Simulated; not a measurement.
Hf: response to strain

Base system: Hf in the hcp (Mg type) structure (space group P6_3/mmc, No. 194; a = 3.117 Å, c = 4.950 Å; relaxed with 0.1 eV smearing). Axes: x lies along a and z along c of the hexagonal cell.

Strains are applied to the cell and any free atomic positions relax.

Calculations: LDA, PAW, 420 eV (no spin-orbit coupling).

Candidates:
(a) uniaxial strain ε_zz = −2.00 %
(b) uniaxial strain ε_zz = +0.50 %
(c) uniaxial strain ε_zz = +1.00 %

Notes on the quantities. energy relative to the base: free energy F.

Order them by energy relative to the base, highest first.

(a) uniaxial strain ε_zz = −2.00 % (+5.8 meV/atom), (c) uniaxial strain ε_zz = +1.00 % (+1.4 meV/atom), (b) uniaxial strain ε_zz = +0.50 % (+0.3 meV/atom)

Whether these cells are dynamically stable was not tested. The final runs are not spin-polarised.
